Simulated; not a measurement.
# A computed series for Sc: pressure series

The parent structure is Sc in the hcp (Mg type) structure (space group P6_3/mmc, No. 194; a = 3.319 Å, c = 5.166 Å).

Cell and atoms are relaxed at each pressure.

Levels (PAW): PBE (420 eV, scalar-relativistic without spin-orbit coupling); r2SCAN (500 eV, no spin-orbit coupling); PBE+SOC (420 eV, with spin-orbit coupling).

Pressures by level, all at the geometries relaxed with PBE:

```csv
case,PBE,r2SCAN,PBE+SOC
base,0.0 GPa,0.6 GPa,0.0 GPa
pressure −2 GPa,-2.0 GPa,-1.5 GPa,-2.0 GPa
pressure −1 GPa,-1.0 GPa,-0.4 GPa,-1.0 GPa
pressure 0.3 GPa,0.3 GPa,0.9 GPa,0.3 GPa
pressure 0.7 GPa,0.7 GPa,1.3 GPa,0.7 GPa
pressure 1.5 GPa,1.5 GPa,2.2 GPa,1.5 GPa
pressure 7.5 GPa,7.5 GPa,8.4 GPa,7.5 GPa
pressure 10 GPa,10.0 GPa,11.0 GPa,10.0 GPa
```

Single points use the geometry relaxed with PBE. Their cutoffs differ, which shifts pressures a little. Differences between runs with and without spin-orbit coupling are approximate. Load acts through the strain it causes; cell and atoms are relaxed under it. Stability against distortions to lower symmetry was not tested. Competing phases were not computed; real scandium stays hcp at room temperature over the compressed part of this range. The runs without spin-orbit coupling are not spin-polarised.
